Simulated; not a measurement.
The reference is Ga$_{2}$O$_{3}$ in the corundum structure (space group R-3c, No. 167; a = 4.950 Å, c = 13.306 Å (hexagonal axes)). Axes: x lies along a and z along c of the hexagonal cell.

The values are results of DFT with LDA, PAW potentials and a 420 eV plane-wave cutoff, spin-orbit coupling left out, not measurements.

Before the change:

* **Smallest direct gap**: 3.31 eV
* **Pressure**: 0.00 GPa
* **Electron mass**: 0.24 mₑ (at Γ)

Modification: tensor shear ε_xz = +2.00 % (engineering shear γ = 0.0400); the atoms relax in the strained cell.

Problem. How does this affect the smallest direct gap?

Solution. The smallest direct gap drops by 0.02 eV to 3.29 eV.

Problem. What does the calculation give for the largest internal atomic displacement after the change?

Solution. The largest internal atomic displacement comes out as 0.013 Å.

Problem. What happens to the pressure?

Solution. The pressure (mean of the normal stresses, compression positive) goes from zero to 0.33 GPa.

Problem. Predict the new electron mass.

Solution. The electron mass remains 0.24 mₑ (at Γ).

Problem. What does the calculation give for the energy relative to the base after the change?

Solution. The energy goes up by 4.2 meV/atom.

Masses are band curvatures over ±0.01 Å⁻¹ around the edge. Whether these cells are dynamically stable was not tested.
